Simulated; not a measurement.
Strongest site found for H2O on several surfaces, against H2O(g).

Host crystals: zinc-blende GaAs, with a band gap; monolayer 1H MoS2, with a band gap; rock-salt TiC, a metal or without a clear band gap; anatase TiO2, with a band gap; monolayer 1H WS2, with a band gap (PBE, PBE, scalar-relativistic without spin-orbit coupling).

The numbers are results of PBE (plane waves to 420 eV, PAW), not measurements.

Counted are starts at which the adsorbate stayed whole and on top. Thin slabs; no dispersion, zero-point or thermal terms; negative values mean binding.

```
surface, area an adsorbate                                         bonded to  E_ads (eV)  shortest bond to the host (Å)
----------------------------------------------  ----------------------------  ----------  -----------------------------
fcc Ag (111), 30 Å²                             none within bonding distance         [?]                           2.78
rock-salt TiC (100) (C + Ti on top), 38 Å²                                Ti       -0.43                           2.37
zinc-blende GaAs (110) (As + Ga on top), 47 Å²                            Ga       -0.65                           2.22
hcp Co, ferromagnetic (0001), 22 Å²                                       Co       -0.22                           2.33
monolayer 1H MoS2 basal plane, 79 Å²            none within bonding distance       -0.04                           3.62
monolayer 1H WS2 basal plane, 79 Å²             none within bonding distance       -0.04                            [?]
fcc Cu (100), 26 Å²                                                       Cu       -0.20                           2.35
anatase TiO2 (101) (O on top), 40 Å²                                      Ti       -0.61                           2.35
```

Q: Fill in the missing entries.

A: 
- fcc Ag (111), 30 Å², E_ads (eV): -0.13
- monolayer 1H WS2 basal plane, 79 Å², shortest bond to the host (Å): 3.63
